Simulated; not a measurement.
Consider the reaction energy. Reaction: TiS2 (CdI2 type) + 1/2 H2 (gas) → TiHS2 (P3m1). A negative value means that the right-hand side lies lower.

TiHS2 (P3m1), 4 atoms in the cell; this is a structure built by hand that this text hasn't matched to a measured one; metallic (partly filled levels) with PBE; spin state with PBE: run without spin, k-point mesh 12×12×6 on the run's own vectors.
```yaml
crystal:
  lattice:
    - [3.42095, 0.00000, 0.00000]
    - [-1.71047, 2.96263, 0.00000]
    - [0.00000, 0.00000, 5.84150]
  atoms:
    - { symbol: Ti, position: [0.00000, 0.00000, 0.00595] }
    - { symbol: S, position: [0.66667, 0.33333, 0.76098] }
    - { symbol: S, position: [0.33333, 0.66667, 0.24536] }
    - { symbol: H, position: [0.66667, 0.33333, 0.52566] }
```

TiS2 (CdI2 type, P-3m1), 3 atoms in the cell; metallic (partly filled levels) with PBE; spin state with PBE: run without spin, k-point mesh 12×12×6 on the run's own vectors.
```yaml
crystal:
  lattice:
    - [3.35914, 0.00000, 0.00000]
    - [-1.67957, 2.90910, 0.00000]
    - [0.00000, 0.00000, 5.51783]
  atoms:
    - { symbol: Ti, position: [0.00000, 0.00000, 0.00000] }
    - { symbol: S, position: [0.33333, 0.66667, 0.25896] }
    - { symbol: S, position: [0.66667, 0.33333, 0.74104] }
```

An isolated H2 molecule (singlet) in a box of 11 × 11 × 13 Å.

Computed with an electronic-structure code (plane waves, PAW), the program's default PAW set, cutoff 420 eV, 500 eV for r2SCAN. The structures are at rest with PBE+D3(BJ); other levels are single points on them. Neutral cells; Fermi-Dirac smearing of at most 0.05 eV in the solids, energies taken to zero width. The lattices are those relaxed with PBE+D3(BJ), so at other levels the solids can be strained, which adds to the spread. A dispersion term (D3(BJ), or D4 for r2SCAN) was computed beside these levels and is taken off wherever the name lacks it. No zero-point or thermal terms.

### Question
What value does PBE give?

### Answer
0.50 eV, for TiS2 (CdI2 type) + 1/2 H2 (gas) → TiHS2 (P3m1).

### Question
How does the value move with the functional?

### Answer
| Functional | value (eV) | less PBE |
|---|---|---|
| r2SCAN | 0.57 | 0.07 |
| r2SCAN+D4 | 0.57 | 0.07 |

The levels shown span 0.07 eV, from PBE (0.50) to r2SCAN (0.57).

The program is an electronic-structure code.
